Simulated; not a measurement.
Start of a relaxation of (GaAs)1/(MgSe)17 zinc blende (110) superlattice on MgSe (MgSe held in this type, which need not be the stable form):

```
CELL_PARAMETERS angstrom
      4.23930     0.00000     0.00000
      0.00000     5.99490     0.00000
      0.00000     0.00000    38.00351
ATOMIC_POSITIONS crystal
  Ga 0.00000 0.00000 0.00000
  As 0.50000 0.25000 0.00000
  Mg 0.50000 0.50000 0.05380
  Se 0.00000 0.75000 0.05380
  Mg 0.00000 0.00000 0.10957
  Se 0.50000 0.25000 0.10957
  Mg 0.50000 0.50000 0.16535
  Se 0.00000 0.75000 0.16535
  Mg 0.00000 0.00000 0.22112
  Se 0.50000 0.25000 0.22112
  Mg 0.50000 0.50000 0.27690
  Se 0.00000 0.75000 0.27690
  Mg 0.00000 0.00000 0.33268
  Se 0.50000 0.25000 0.33268
  Mg 0.50000 0.50000 0.38845
  Se 0.00000 0.75000 0.38845
  Mg 0.00000 0.00000 0.44422
  Se 0.50000 0.25000 0.44422
  Mg 0.50000 0.50000 0.50000
  Se 0.00000 0.75000 0.50000
  Mg 0.00000 0.00000 0.55577
  Se 0.50000 0.25000 0.55577
  Mg 0.50000 0.50000 0.61155
  Se 0.00000 0.75000 0.61155
  Mg 0.00000 0.00000 0.66733
  Se 0.50000 0.25000 0.66733
  Mg 0.50000 0.50000 0.72310
  Se 0.00000 0.75000 0.72310
  Mg 0.00000 0.00000 0.77888
  Se 0.50000 0.25000 0.77888
  Mg 0.50000 0.50000 0.83465
  Se 0.00000 0.75000 0.83465
  Mg 0.00000 0.00000 0.89043
  Se 0.50000 0.25000 0.89043
  Mg 0.50000 0.50000 0.94620
  Se 0.00000 0.75000 0.94620
```

Level of theory: PBE (plane waves to 420 eV, PAW). No spin–orbit coupling. Its k-point mesh 7×5×1, Fermi–Dirac width 0.01 eV.

Held fixed: cell quantities a, b, angles; free forces relaxed under 0.02 eV/Å.

Q: What does it relax into, and how much energy is released?

A: The energy falls by 0.148 eV, and the end has space group Pmm2, which the start had and the run cannot lower.

```
CELL_PARAMETERS angstrom
      4.23930     0.00000     0.00000
      0.00000     5.99490     0.00000
      0.00000     0.00000    38.06606
ATOMIC_POSITIONS crystal
  Ga 0.00000 0.00383 0.00000
  As 0.50000 0.22179 0.00000
  Mg 0.50000 0.48879 0.05400
  Se 0.00000 0.74802 0.05334
  Mg 0.00000 0.00239 0.10959
  Se 0.50000 0.25161 0.11109
  Mg 0.50000 0.50239 0.16636
  Se 0.00000 0.75239 0.16545
  Mg 0.00000 0.00170 0.22136
  Se 0.50000 0.25157 0.22185
  Mg 0.50000 0.50180 0.27742
  Se 0.00000 0.75187 0.27713
  Mg 0.00000 0.00147 0.33289
  Se 0.50000 0.25142 0.33303
  Mg 0.50000 0.50144 0.38868
  Se 0.00000 0.75145 0.38860
  Mg 0.00000 0.00130 0.44431
  Se 0.50000 0.25127 0.44433
  Mg 0.50000 0.50131 0.50000
  Se 0.00000 0.75131 0.50000
  Mg 0.00000 0.00130 0.55569
  Se 0.50000 0.25127 0.55567
  Mg 0.50000 0.50144 0.61132
  Se 0.00000 0.75145 0.61140
  Mg 0.00000 0.00147 0.66711
  Se 0.50000 0.25142 0.66697
  Mg 0.50000 0.50180 0.72258
  Se 0.00000 0.75187 0.72287
  Mg 0.00000 0.00170 0.77864
  Se 0.50000 0.25157 0.77815
  Mg 0.50000 0.50239 0.83364
  Se 0.00000 0.75239 0.83455
  Mg 0.00000 0.00239 0.89041
  Se 0.50000 0.25161 0.88891
  Mg 0.50000 0.48879 0.94600
  Se 0.00000 0.74802 0.94666
```
